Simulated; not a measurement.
**Convergence series on Al2LaZn2 (I4/mmm, 5 atoms in the cell)**

```
CELL_PARAMETERS angstrom
     -2.14600     2.14600     5.50750
      2.14600    -2.14600     5.50750
      2.14600     2.14600    -5.50750
ATOMIC_POSITIONS crystal
  Al 0.75000 0.25000 0.50000
  Al 0.25000 0.75000 0.50000
  La 0.00000 0.00000 0.00000
  Zn 0.37800 0.37800 0.00000
  Zn 0.62200 0.62200 0.00000
```

Level of theory: r2SCAN, default PAW files made with PBE (plane waves).

The starting cell comes from a database of published, mostly measured structures (it also holds non-ambient and calculated ones), without a prior relaxation at this level. The program's pressure includes its estimate of the finite-basis (Pulay) stress.

Held fixed: kpoints.mp_grid.grid = 9 9 9; hamiltonian.xc = r2scan; hamiltonian.pseudopotentials = {kind: paw} (the program's default PAW files); scf.occupations.method = fermi_dirac; scf.occupations.width = 0.0073 Ry.

ΔF is the free energy per atom less that of the last row (73.5 Ry).

The first pressure column holds the program's estimate of the finite-basis (Pulay) stress, which hides part of the cutoff error; the other is without it.

| basis.ecutwfc | ΔF (meV/atom) | pressure (GPa) | largest force (eV/Å) | pressure at a fixed set of plane waves (GPa) | plane waves | iterations |
|---|---|---|---|---|---|---|
| 14.7 Ry | 3064.8 | 0.41 | 0.859 | -98.76 | 633 | 9 |
| 18.4 Ry | 570.4 | -0.61 | 0.696 | -28.78 | 923 | 8 |
| 22 Ry | (withheld) | -1.23 | 0.752 | -6.53 | 1195 | 9 |
| 25.7 Ry | 9.4 | -1.49 | 0.739 | -2.07 | 1533 | 8 |
| 29.4 Ry | (withheld) | -1.56 | 0.734 | -1.65 | 1829 | 8 |
| 33.1 Ry | 1.67 | -1.57 | 0.734 | -1.62 | 2187 | 8 |
| 36.7 Ry | 0.97 | -1.57 | 0.734 | -1.60 | 2581 | 8 |
| 42.3 Ry | 0.60 | -1.58 | 0.734 | -1.58 | 3169 | 9 |
| 47.8 Ry | 0.46 | -1.58 | 0.734 | -1.58 | 3775 | 9 |
| 55.1 Ry | 0.32 | -1.58 | 0.734 | -1.58 | 4761 | 9 |
| 64.3 Ry | 0.13 | -1.58 | 0.734 | -1.58 | 5931 | 9 |
| 73.5 Ry | 0.00 | -1.58 | 0.734 | -1.58 | 7285 | 9 |

Complete the blanks.


- 22 Ry, ΔF (meV/atom): 76.9
- 29.4 Ry, ΔF (meV/atom): 3.2

Keys are those of the program.
